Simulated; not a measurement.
## LiNbO3: pressure series

Base system: LiNbO$_{3}$ (space group R-3c, No. 167; a = 5.223 Å, c = 13.795 Å (hexagonal axes)).

Cell and atoms are relaxed at each pressure.

Calculations: unnamed code, PBE, PAW, cutoff 420 eV, no spin-orbit coupling.

Candidates:
(a) pressure 5 GPa
(b) pressure 0.3 GPa
(c) pressure 1.5 GPa

Base values:

| Quantity | Value |
|---|---|
| Band gap | 2.50 eV |

### Question
Order them by band gap, lowest first.

### Answer
(b) pressure 0.3 GPa (2.51 eV), (c) pressure 1.5 GPa (2.54 eV), (a) pressure 5 GPa (2.61 eV)

Load acts through the strain it causes; cell and atoms are relaxed under it. Stability against distortions was not tested. No other phases were tried under pressure.
